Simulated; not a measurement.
**GaP: response to strain**

Start from GaP in the zinc blende structure (space group F-43m, No. 216; a = 5.506 Å). Axes: x, y, z lie along the cube axes.

Strains are applied to the cell and any free atomic positions relax; under biaxial strain the out-of-plane vector relaxes too.

Calculations: PBE (PAW; 420 eV plane waves; no spin-orbit coupling).

Notes on the quantities. energy relative to the base: free energy F; in-plane stress: mean in-plane stress (compression positive).

| variant | band gap | energy relative to the base | smallest direct gap | in-plane stress |
|---|---|---|---|---|
| base | 1.58 eV | 0 meV/atom | 1.58 eV | – |
| biaxial strain −2.08 %, plane normal [111], relaxed out of plane | 1.46 eV | +11 meV/atom | 1.71 eV | +4.1 GPa |
| biaxial strain −1.67 %, plane normal [111], relaxed out of plane | 1.50 eV | +6.9 meV/atom | 1.70 eV | +3.3 GPa |
| biaxial strain −1.25 %, plane normal [111], relaxed out of plane | 1.53 eV | +3.8 meV/atom | 1.68 eV | +2.4 GPa |
| biaxial strain −0.83 %, plane normal [111], relaxed out of plane | 1.55 eV | +1.7 meV/atom | 1.65 eV | +1.6 GPa |
| biaxial strain +0.83 %, plane normal [111], relaxed out of plane | 1.38 eV | +1.6 meV/atom | 1.42 eV | -1.5 GPa |
| biaxial strain +1.25 %, plane normal [111], relaxed out of plane | 1.28 eV | +3.6 meV/atom | 1.33 eV | -2.2 GPa |
| biaxial strain +1.67 %, plane normal [111], relaxed out of plane | 1.19 eV | +6.4 meV/atom | 1.25 eV | -2.8 GPa |
| biaxial strain +2.08 %, plane normal [111], relaxed out of plane | 1.11 eV | +9.8 meV/atom | 1.17 eV | -3.5 GPa |
| biaxial strain +2.50 %, plane normal [111], relaxed out of plane | 1.02 eV | +14 meV/atom | 1.10 eV | -4.1 GPa |

Semilocal Kohn–Sham gaps tend to fall short of experiment. No phonon test of stability was made. The real GaP has an indirect gap at ambient pressure; PBE orders its close-lying valleys differently.
